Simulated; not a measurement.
Consider a (110) superlattice of 1 layers of GaP and 7 of InP (both in the zinc blende type), in-plane lattice that of InP; the cell holds Ga1P8In7.

All values below come from PBE (plane waves to 420 eV, PAW). No spin–orbit coupling; PBE gaps are too small against experiment. Its k-point mesh 6×4×2, Fermi–Dirac width 0.01 eV.

Problem. Predict its period and gap.

Solution. 
- period: 16.61 Å
- in-plane lattice vector: 4.215 Å
- strain of bulk GaP held on this lattice, in plane and along the normal: +8.25 and +8.17 %, then -2.67 %
- PBE gap of the superlattice over the mesh and listed points off it: 0.39 eV
